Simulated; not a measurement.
Defect: Al vacancy in ScAl3 (Pm-3m), neutral cell. All values below come from PBE, PAW (plane waves to 420 eV).

Cell of 32 host sites held at the relaxed PBE lattice; a 2×2×2 k-point mesh shifted by half a step; Fermi-Dirac width 0.10 eV, spin-restricted; finite-size errors left in. Static, classical nuclei. Forms of the defect that were not tried may lie lower.

Barriers: single points on a 4×4×4 k-point mesh shifted by half a step at the bands' geometries (they differ from the bands' own by up to 0.09 eV, and are uncertain by about as much).

A. one Sc neighbour of the other sublattice jumps into the vacancy and becomes an antisite; the atom moves 2.71 Å along (0.47, 0.00, 0.47) of the unit cell; from a vacant Al site with 12 nearest neighbours to a vacant Sc site with 12 nearest neighbours, Sc on the Al site 2.90 Å away; the moving atom starts with neighbours Al at 2.88, 8 Al at 2.90, 2 Al at 2.90 Å and ends with 4 Al at 2.85, 4 Al at 2.99; 2 Sc at 2.98, Sc at 3.16 Å; saddle order not checked, on a symmetry element.
B. one Al atom jumps into the vacancy from a nearby Al site; the atom moves 2.85 Å along (-0.49, 0.49, 0.00) of the unit cell; the moving atom starts with neighbours 2 Al at 2.88, 2 Al at 2.90, 2 Al at 2.91, Al at 2.93; 2 Sc at 2.90, 2 Sc at 2.92 Å and ends with 2 Al at 2.88, 2 Al at 2.90, 2 Al at 2.91, Al at 2.93; 2 Sc at 2.90, 2 Sc at 2.91 Å; saddle order not checked, on a symmetry element.

A band can be held on a symmetry element, so unchecked saddle points there may be too high.

Problem. Order them by forward barrier (lowest first) at the level PBE, PAW.

Solution. B (0.86 eV), A (1.81 eV)
